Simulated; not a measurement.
Start from TiAl (space group P4/mmm, No. 123; a = 2.8239 Å, c = 4.0746 Å; relaxed with 0.1 eV smearing). Axes: x, y, z lie along a, b, c of the conventional cell.

All numbers come from Kohn–Sham DFT with the PBE functional, run with PAW and 420 eV plane waves, without spin-orbit coupling, earlier PAW set.

Before the change:

- Shortest interatomic distance: 282.4 pm

The change: uniaxial strain ε_yy = +0.75 %, all other strain components held at zero; the atoms relax in the strained cell.

Q: Predict the new energy relative to the base, stress and shortest interatomic distance.

A: The energy goes up by 0.6 meV/atom; the stress (xx, yy, zz, yz, xz, xy; compression positive) is (-0.4, -1.4, -0.6, 0.0, 0.0, 0.0) GPa; the shortest interatomic distance stays 282.4 pm.

Whether these cells are dynamically stable was not tested. All final runs are without spin polarisation.
